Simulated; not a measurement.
Consider GaP in the zinc blende structure (space group F-43m, No. 216; a = 5.4385 Å).

One thing is altered: In replaces 50.0 % of the Ga, ordered in a cell of 8 atoms (starting symmetry Cm) and fully relaxed.

The other end (x = 1) is InP in the zinc blende structure (space group F-43m, No. 216): 25.39 Å³/atom, PBEsol gap 0.57 eV.

Levels (PAW): PBEsol (420 eV, spin-orbit coupling left out); HSE06 (420 eV, no spin-orbit coupling).

The geometry is relaxed with PBEsol.

| Property | Value |
|---|---|
| PBEsol band gap | 0.98 eV |

With HSE06 at the same geometry, the band gap grows by 0.94 eV (0.98 eV → 1.92 eV).

Single points use the geometry relaxed with PBEsol. Each cell is one ordered arrangement of few atoms, which overstates ordering effects compared with a random alloy. Whether these cells are dynamically stable was not tested.
